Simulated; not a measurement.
**FeSe2: Fe interstitial (started 1.91 Å from the nearest host atom)**

Consider a 12-atom supercell of FeSe2 (space group Pnnm, No. 58; a = 4.722 Å, b = 5.689 Å, c = 3.546 Å; non-magnetic) at its relaxed geometry.

The change: a neutral Fe interstitial (started 1.91 Å from the nearest host atom), atoms relaxed at fixed cell, starting from a slightly rattled geometry.

The values are results of PBEsol, spin-orbit coupling left out, not measurements. Settings: 5×5×5 k-points, 0.01 eV Fermi–Dirac smearing.

The pressure goes from zero to 9.7 GPa and the largest displacement of a host atom from its site in the perfect cell comes out as 0.20 Å. The final site of the added atom is 6 Se at 2.29–2.35 Å (octahedral).

Final structure:

```
CELL_PARAMETERS angstrom
      4.72206     0.00000    -3.54609
      0.00000     5.68891    -3.54609
      4.72206     0.00000     3.54609
ATOMIC_POSITIONS crystal
  Fe 0.00678 0.99507 0.00012
  Fe 0.50576 0.99492 0.50108
  Fe 0.73526 0.51232 0.74718
  Fe 0.27814 0.47630 0.25406
  Se 0.95880 0.33786 0.29783
  Se 0.46030 0.33786 0.79613
  Se 0.05539 0.64829 0.70588
  Se 0.55795 0.64827 0.20318
  Se 0.04826 0.13972 0.68732
  Se 0.55861 0.12544 0.18341
  Se 0.45492 0.86384 0.81814
  Se 0.96431 0.83739 0.30109
  Fe 0.01168 0.48472 0.99641
```

Other magnetic orders, which the real material may have, were not ruled out. In so small a cell the defect repeats every few ångströms: this is an ordered compound, not a dilute defect. A case with no gap was solved on a k-mesh chosen for an insulator, which is coarse for it. Starting moments died away, wholly or in part, for Fe interstitial (started 1.91 Å from the nearest host atom) and the base; another magnetic solution may exist. Spin-polarised in the final run: Fe interstitial (started 1.91 Å from the nearest host atom); the other runs are not. The defect cell is spin-polarised and ends with 0.0 μB.
